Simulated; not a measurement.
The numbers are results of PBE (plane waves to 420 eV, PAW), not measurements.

Plane-averaged electrostatic potential energy along the normal, in eV from the highest filled level, for SiCl2 on the (111) surface of silicon (2x2 Si adatom at T4; a constructed slab, bottom: 4 H on 4 bottom sites), one in a cell of 52 Å², started at the site 'top Si':

| z (Å) | V (eV) |
|---|---|
| 5.20 | 4.62 |
| 5.49 | 4.62 |
| 5.78 | 4.62 |
| 6.07 | 4.62 |
| 6.36 | 4.62 |
| 6.64 | 4.62 |
| 6.93 | 4.62 |
| 7.22 | 4.62 |
| 7.51 | 4.62 |
| 7.80 | 4.61 |
| 8.09 | 4.59 |
| 8.38 | 4.55 |
| 8.67 | 4.45 |
| 8.96 | 4.20 |
| 9.24 | 3.52 |
| 9.53 | 2.22 |
| 9.82 | 2.35 |
| 10.11 | 1.98 |
| 10.40 | -0.60 |
| 10.69 | -4.85 |
| 10.98 | -8.34 |
| 11.27 | -10.53 |
| 11.56 | -11.14 |
| 11.84 | -9.59 |
| 12.13 | -6.87 |
| 12.42 | -2.87 |
| 12.71 | 0.68 |
| 13.00 | 2.00 |
| 13.29 | 1.49 |
| 13.58 | -1.10 |
| 13.87 | -5.27 |
| 14.16 | -8.65 |
| 14.44 | -10.81 |
| 14.73 | -11.22 |
| 15.02 | -9.49 |
| 15.31 | -6.60 |
| 15.60 | -2.50 |
| 15.89 | 0.88 |
| 16.18 | 2.04 |
| 16.47 | 1.39 |
| 16.76 | -1.39 |
| 17.04 | -5.61 |
| 17.33 | -9.03 |
| 17.62 | -11.02 |
| 17.91 | -11.05 |
| 18.20 | -9.07 |
| 18.49 | -6.05 |
| 18.78 | -2.10 |
| 19.07 | 0.99 |
| 19.36 | 2.00 |
| 19.64 | 1.12 |
| 19.93 | -1.74 |
| 20.22 | -5.64 |
| 20.51 | -8.95 |
| 20.80 | -10.92 |
| 21.09 | -10.64 |
| 21.38 | -8.67 |
| 21.67 | -5.71 |
| 21.96 | -2.56 |
| 22.24 | -0.81 |
| 22.53 | -0.07 |
| 22.82 | -0.04 |
| 23.11 | 0.05 |
| 23.40 | 0.61 |
| 23.69 | 1.17 |
| 23.98 | 1.00 |
| 24.27 | 0.34 |
| 24.56 | 0.11 |
| 24.84 | 0.89 |
| 25.13 | 2.58 |
| 25.42 | 4.21 |
| 25.71 | 4.87 |
| 26.00 | 5.11 |
| 26.29 | 5.20 |
| 26.58 | 5.23 |
| 26.87 | 5.25 |
| 27.16 | 5.25 |
| 27.44 | 5.25 |
| 27.73 | 5.25 |
| 28.02 | 5.25 |
| 28.31 | 5.25 |
| 28.60 | 5.25 |
| 28.89 | 5.25 |

Set-up: 40 atoms, 12.9 Å thick at the start with caps and adatoms under the adsorbate (thin: gaps and levels are the slab's own); mesh 3x3x1; 0.01 eV smearing; dipole correction on; 20 atoms held, the rest relaxed; held to the start's symmetry, so lower structures may exist; no spin, no spin-orbit, no U, no dispersion correction. At the end it is bonded to 2 Si. In PBE it is, or lies within 0.03 eV of, the lowest of the starts that converged.

Question: The surface cell has an area of 51.82 Å². What dipole along the normal does the step between the two vacuum levels imply?

Answer: the top vacuum level lies 0.63 eV above the bottom one; p = −ε₀ A ΔV (ε₀ = 0.005526 e/(V·Å)) gives -0.18 e·Å a cell.
